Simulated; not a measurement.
The reference is GeTe (space group R3m, No. 160; a = 4.1622 Å, c = 10.4639 Å (hexagonal axes)).

It is then changed as follows: the cell is scaled by 0.9877 in all directions, atoms relaxed at fixed cell.

Levels (PAW, earlier PAW set): PBEsol (420 eV, no SOC); r2SCAN (500 eV, without spin-orbit coupling); HSE06 (420 eV, without spin-orbit coupling); HSE06+SOC (420 eV, with spin-orbit coupling).

One geometry, relaxed with PBEsol, under each level:

Notes on the quantities. hole mass: principal values.

```csv
level,band gap,lowest conduction level above the VBM at special points,hole mass,pressure
PBEsol,0.35 eV,L 0.35 eV; T 0.47 eV; H₀ 1.11 eV; H₂ 1.11 eV,"0.025, 0.037, 0.50 mₑ (at L)",1.90 GPa
r2SCAN,…,…,…,…
HSE06,0.46 eV,L 0.46 eV; T 0.57 eV; H₀ 1.34 eV; Γ 3.75 eV,–,–
HSE06+SOC,0.39 eV,L 0.39 eV; T 0.44 eV; H₀ 1.27 eV; Γ 3.50 eV,–,–
```

Give the withheld r2SCAN results.


- r2SCAN, band gap: 0.27 eV
- r2SCAN, lowest conduction level above the VBM at special points: L 0.27 eV; T 0.32 eV; H₀ 1.07 eV; H₂ 1.07 eV
- r2SCAN, hole mass: 0.038, 0.038, 0.88 mₑ (at T)
- r2SCAN, pressure: 3.93 GPa

Single points use the geometry relaxed with PBEsol. Their cutoffs differ, which shifts pressures a little. HSE06 was sampled on its mesh, a few special points and the semilocal edge points, so its gap is an upper bound. Differences between runs with and without spin-orbit coupling are approximate. With Te present, leaving out spin-orbit coupling can change the band edges. The cells carry an imposed strain or load. Masses are band curvatures over ±0.01 Å⁻¹ around the edge. Whether these cells are dynamically stable was not tested. The zero or small gap of GeTe under isotropic strain −1.23 % can change with the level of theory.
